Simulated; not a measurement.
## MgSe (F-43m, No. 216; start mp-13031; another space group than a measured phase of this formula): properties by level of theory

```json
[
 {"level (code)": "PBEsol", "lattice parameter a (Å)": "5.937", "band gap (eV)": "___"},
 {"level (code)": "r²SCAN", "lattice parameter a (Å)": "5.947", "band gap (eV)": "3.36"},
 {"level (code)": "HSE06", "lattice parameter a (Å)": "5.953", "band gap (eV)": "3.64"}
]
```

Task: What belongs in the gaps?

Result: 
- PBEsol, band gap (eV): 2.52

Computed values are for a static lattice. Levels without +SOC have no spin–orbit coupling; where heavier elements are present it shifts gaps, mostly down, and can invert bands.  Band gaps are at the PBEsol cell; each lattice parameter is from the level's own relaxation. Cutoffs and k meshes differ between the levels. The program's density-functional and Hartree–Fock values are scalar-relativistic unless marked +SOC, with PAW data made under PBE.

Caveats: the relaxation could not lower the start's symmetry, so the cell can be a saddle point above a distorted one (PBEsol, r²SCAN, HSE06). The program's density-functional and Hartree–Fock values are scalar-relativistic unless marked +SOC, with PAW data made under PBE.

Static lattice: no zero-point or thermal effects.

A start named mp-… is a Materials Project structure, which can be a computed phase never made.
